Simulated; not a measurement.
Structures of equal composition on the (111) surface of germanium: Si on all surface atoms, no caps; Si on all atoms bonded under the surface atoms, no caps. The slabs share one bottom face, and each structure is named by its start. These are constructed structures in small cells; real faces may alloy, dewet or reconstruct in larger ones, and not all known structures of the face are among them. Slabs of 32 Ge and Si atoms in a 2x2 cell, Fermi-Dirac smearing of 0.025 eV. Bottom of the slabs: built like the top, H on every dangling bond, free. Relaxed from the named starts with such symmetry as they have, on meshes of like density; energies extrapolated to zero smearing; no spin-orbit coupling, no U. Spin-polarised runs, if any, are marked in brackets, and their order is one that fits the cell; the others ran without spin. Where a second, spin-polarised start was run, the lower counts.

The numbers are results of PBE (plane waves to 420 eV, PAW), not measurements.

Order them by energy per 1x1 cell (lowest first) at the level PBE.

Si on all atoms bonded under the surface atoms, no caps (0.000 eV, no gap over 0.04 eV on the mesh), Si on all surface atoms, no caps (0.228 eV, no gap over 0.04 eV on the mesh)
